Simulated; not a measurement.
For Y (model structure, started from the diamond type, Fd-3m, No. 227, 2 atoms in the cell), PBE (plane waves, PAW) gives:

* **lattice parameter a**: 7.032 Å

Problem. What does r²SCAN (PAW) give for the same quantity?

Solution. 
- lattice constant a: 6.920 Å (drops by 1.6 %)

The change is worked out from the printed values.

Unless a cell is named, each level is at its own relaxed cell (PBE 43.46, r²SCAN 41.42 Å³/atom).

The crystal itself was run without spin with PBE, r²SCAN; a magnetic state was not tried in these runs.

The program's density-functional and Hartree–Fock values are scalar-relativistic unless marked +SOC, with PAW data made under PBE.

A model structure was made by putting elements into a prototype or built by hand; it is no filed structure, need not be a known phase, and can be a saddle point held by its symmetry.
